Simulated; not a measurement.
Input:

End structure of the (0001) surface of WC-type WN in its 1x1 cell (cut with top plane N, bottom plane W), outermost plane spacing 1.45 Å in the ideal cut:

```xyz
8
Lattice="2.8680 0.0000 0.0000 -1.4340 2.4838 0.0000 0.0000 0.0000 26.5000" Properties=species:S:1:pos:R:3 pbc="T T T"
W      0.0000     0.0000     8.2713
N      0.0000     1.6559     9.6849
W      0.0000     0.0000    11.1060
N      0.0000     1.6559    12.5680
W      0.0000     0.0000    14.0018
N      0.0000     1.6559    15.3914
W      0.0000     0.0000    16.9267
N      0.0000     1.6559    18.0500
```

Slab: 8 atoms, N4W4, 10.2 Å thick at the start (thin: gaps and levels are the slab's own); k 15x15x1, smearing 0.1 eV, dipole-corrected; all atoms relaxed; symmetry of the start imposed; no spin, no spin-orbit, no U.

**Question.** Estimate the work function of the top face that PBE returns for this input.

**Answer.** 6.89 eV

**Question.** What surface energy (mean of two unlike faces) does PBE give?

**Answer.** 1.35 J/m^2
